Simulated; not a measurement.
Step 7 of a relaxation of a melt-quenched model of amorphous Si28O28C14. It is a model cell: composition and starting density were chosen by hand, and all elements were melted together.

```
CELL_PARAMETERS angstrom
     10.24080     0.00000     0.00000
      0.00000    10.24080     0.00000
      0.00000     0.00000    10.24080
ATOMIC_POSITIONS crystal
  Si 0.89430 0.98337 0.16967
  Si 0.38769 0.20962 0.61208
  Si 0.20563 0.21977 0.06307
  Si 0.50378 0.84645 0.51506
  Si 0.79560 0.97167 0.57065
  Si 0.69967 0.10321 0.73194
  Si 0.10446 0.48201 0.35845
  Si 0.32546 0.04478 0.38057
  Si 0.66058 0.31965 0.11555
  Si 0.33895 0.46355 0.77978
  Si 0.21587 0.79339 0.09860
  Si 0.96952 0.88179 0.97002
  Si 0.93827 0.23164 0.64907
  Si 0.35868 0.37791 0.98724
  Si 0.84952 0.72278 0.74278
  Si 0.58327 0.41526 0.41300
  Si 0.06299 0.51951 0.64967
  Si 0.14524 0.10699 0.84168
  Si 0.60211 0.11870 0.47013
  Si 0.03901 0.14323 0.36652
  Si 0.55114 0.13862 0.99168
  Si 0.35202 0.04817 0.07571
  Si 0.82919 0.43138 0.27779
  Si 0.32989 0.50620 0.17769
  Si 0.40523 0.76907 0.79073
  Si 0.55711 0.63516 0.31872
  Si 0.70953 0.89438 0.29593
  Si 0.60510 0.51428 0.75108
  O  0.57066 0.14809 0.63709
  O  0.76016 0.45412 0.13744
  O  0.48972 0.70217 0.44769
  O  0.61392 0.39819 0.86166
  O  0.45344 0.60659 0.20180
  O  0.83736 0.82308 0.61727
  O  0.95383 0.51967 0.30353
  O  0.63174 0.06603 0.86975
  O  0.87240 0.87145 0.28869
  O  0.45604 0.59622 0.79386
  O  0.80827 0.22231 0.74466
  O  0.97270 0.38899 0.64826
  O  0.37028 0.00378 0.23263
  O  0.50227 0.81527 0.67298
  O  0.72514 0.61955 0.75655
  O  0.03211 0.99089 0.87205
  O  0.19209 0.51710 0.74481
  O  0.07780 0.76975 0.01293
  O  0.19665 0.56189 0.25473
  O  0.85947 0.80384 0.87885
  O  0.98147 0.64283 0.70556
  O  0.00583 0.08916 0.21669
  O  0.28871 0.91298 0.01116
  O  0.65911 0.74260 0.25975
  O  0.06996 0.17075 0.71109
  O  0.16760 0.05488 0.41282
  O  0.11472 0.54989 0.50236
  O  0.37000 0.92689 0.48253
  C  0.11975 0.30422 0.33584
  C  0.43663 0.18583 0.42533
  C  0.72548 0.04209 0.19048
  C  0.66845 0.14761 0.12764
  C  0.64676 0.94139 0.46111
  C  0.74231 0.32258 0.37929
  C  0.34400 0.35267 0.27028
  C  0.76331 0.19785 0.43564
  C  0.54167 0.43862 0.59585
  C  0.54343 0.33485 0.97259
  C  0.43927 0.31316 0.35537
  C  0.42186 0.38969 0.63441
  C  0.88992 0.13451 0.48903
  C  0.22100 0.28241 0.24640
```

All values below come from PBE, scalar-relativistic without spin-orbit coupling (plane waves to 420 eV, PAW). Sampling: the zone centre alone; Fermi-Dirac width 0.02 eV; no spin polarisation.

### Question
What forces act on the atoms?

### Answer

| atom | Fx | Fy | Fz |
|---|---|---|---|
| Si1 | 0.16 | -0.13 | -0.18 |
| Si2 | 0.03 | -0.10 | -0.02 |
| Si3 | -0.13 | -0.13 | -0.10 |
| Si4 | -0.09 | -0.03 | -0.13 |
| Si5 | -0.36 | -0.29 | 0.00 |
| Si6 | 0.05 | 0.14 | 0.11 |
| Si7 | -0.10 | -0.05 | 0.08 |
| Si8 | 0.19 | 0.28 | 0.35 |
| Si9 | -0.26 | -0.02 | -0.05 |
| Si10 | -0.18 | -0.16 | 0.02 |
| Si11 | -0.01 | -0.26 | -0.40 |
| Si12 | -0.19 | -0.11 | -0.09 |
| Si13 | -0.15 | 0.01 | -0.12 |
| Si14 | 0.10 | 0.17 | 0.12 |
| Si15 | 0.17 | -0.13 | -0.30 |
| Si16 | -0.08 | 0.02 | -0.01 |
| Si17 | 0.15 | 0.35 | -0.02 |
| Si18 | 0.07 | -0.05 | -0.01 |
| Si19 | 0.00 | -0.20 | -0.07 |
| Si20 | 0.08 | 0.01 | -0.02 |
| Si21 | -0.08 | 0.15 | -0.09 |
| Si22 | 0.07 | 0.10 | -0.11 |
| Si23 | 0.37 | 0.23 | 0.18 |
| Si24 | -0.05 | 0.26 | -0.07 |
| Si25 | 0.05 | -0.27 | -0.21 |
| Si26 | 0.09 | -0.22 | 0.21 |
| Si27 | -0.08 | -0.06 | 0.05 |
| Si28 | -0.09 | 0.06 | 0.02 |
| O29 | 0.05 | -0.10 | -0.09 |
| O30 | -0.05 | -0.11 | -0.35 |
| O31 | 0.01 | 0.03 | -0.02 |
| O32 | -0.01 | 0.07 | 0.10 |
| O33 | -0.03 | 0.03 | -0.04 |
| O34 | 0.18 | 0.12 | 0.21 |
| O35 | -0.04 | 0.06 | 0.10 |
| O36 | 0.03 | -0.18 | -0.09 |
| O37 | 0.05 | 0.00 | 0.01 |
| O38 | 0.01 | 0.21 | -0.04 |
| O39 | -0.10 | -0.08 | 0.05 |
| O40 | -0.22 | 0.11 | -0.45 |
| O41 | -0.06 | -0.19 | -0.18 |
| O42 | 0.05 | 0.17 | 0.31 |
| O43 | -0.11 | 0.04 | -0.17 |
| O44 | 0.20 | 0.22 | 0.03 |
| O45 | 0.28 | -0.27 | 0.00 |
| O46 | 0.18 | 0.27 | 0.24 |
| O47 | 0.12 | 0.00 | -0.08 |
| O48 | -0.02 | -0.06 | 0.18 |
| O49 | -0.32 | -0.22 | 0.29 |
| O50 | -0.11 | -0.07 | 0.08 |
| O51 | -0.12 | -0.07 | 0.16 |
| O52 | -0.04 | 0.16 | -0.05 |
| O53 | 0.18 | -0.13 | 0.14 |
| O54 | -0.08 | -0.08 | -0.02 |
| O55 | 0.01 | 0.01 | 0.05 |
| O56 | 0.02 | 0.09 | -0.17 |
| C57 | 0.05 | 0.16 | 0.03 |
| C58 | -0.15 | -0.13 | -0.02 |
| C59 | -0.03 | -0.20 | 0.08 |
| C60 | 0.02 | 0.32 | -0.05 |
| C61 | 0.02 | 0.15 | 0.09 |
| C62 | -0.06 | -0.34 | 0.26 |
| C63 | 0.03 | -0.14 | 0.06 |
| C64 | 0.03 | 0.33 | -0.04 |
| C65 | 0.12 | -0.02 | 0.02 |
| C66 | 0.11 | -0.08 | -0.07 |
| C67 | -0.13 | -0.11 | 0.01 |
| C68 | -0.08 | 0.29 | 0.14 |
| C69 | 0.20 | 0.18 | 0.03 |
| C70 | 0.04 | 0.00 | 0.12 |
(forces in eV/Å)
